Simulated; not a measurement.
```
Ca
1.0
    3.90947     0.00000     0.00000
   -1.95474     3.38570     0.00000
    0.00000     0.00000    67.08765
Ca
21
Direct
  0.00000   0.00000   0.00007
  0.66667   0.33333   0.04772
  0.33333   0.66667   0.09529
  0.00000   0.00000   0.14286
  0.66667   0.33333   0.19042
  0.33333   0.66667   0.23799
  0.00000   0.00000   0.28565
  0.33333   0.66667   0.33340
  0.00000   0.00000   0.38106
  0.66667   0.33333   0.42862
  0.33333   0.66667   0.47619
  0.00000   0.00000   0.52376
  0.66667   0.33333   0.57132
  0.33333   0.66667   0.61898
  0.66667   0.33333   0.66674
  0.33333   0.66667   0.71439
  0.00000   0.00000   0.76196
  0.66667   0.33333   0.80952
  0.33333   0.66667   0.85709
  0.00000   0.00000   0.90466
  0.66667   0.33333   0.95231
```

Calculation: PBE (plane waves to 420 eV, PAW). No spin–orbit coupling. Its k-point mesh 27×27×2, Fermi–Dirac width 0.1 eV.

Q: Which polytype is this, and how does it compare with the cubic form?

A: Ca 21R (hccccch), stacking ACBACBABACBACBCBACBAC, hexagonality 29 %, space group R-3m (a stacking that need not occur in nature); +2 meV/atom against 3C, layer spacing over a = 0.8172 (ideal 0.8165).
